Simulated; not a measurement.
**Cl on the 1x1 (0001) surface of PdCoO2 (cut with top plane Pd), one in a 1x1 cell, started at the site 'hollow Pd-Pd-Pd over Co at depth 3.0 Å'**

Host crystal: PdCoO2, a metal or without a clear band gap (PBE).

The numbers are results of PBE (plane waves to 420 eV, PAW), not measurements.

Set-up: 10 atoms, 12.1 Å thick at the start under the adsorbate; mesh 12x12x1; 0.1 eV smearing; dipole correction on; 4 atoms held, the rest relaxed; start symmetry kept, larger cells not searched; no spin (magnetic order not tried), no spin-orbit, no U, no dispersion correction. At the end it is bonded to 3 Pd. In PBE this state lies 0.61 eV over the lowest of the starts that converged ('top Pd').

- adsorption energy against ½ Cl2(g): -0.29 eV
- work function of the top face: 6.14 eV
- change of the work function: 1.49 eV
- change of the step from the bottom to the top vacuum level, against the clean slab: 1.49 eV
- energy released by relaxation: 0.16 eV
- height of the binding atom over the mean of the host atoms within 0.3 Å of the top one: 2.122 Å
- nearest host atoms of the binding atom: Pd at 2.69 Å, O at 4.51 Å, Co at 5.15 Å
- largest move of a host atom: 0.02 Å
- caution: the clean host was not checked against rearrangement in a larger or rattled cell
- cost: around 2.3 core-minutes (rough)

A negative adsorption energy means that the adsorbate is more stable on the surface than in its reference.
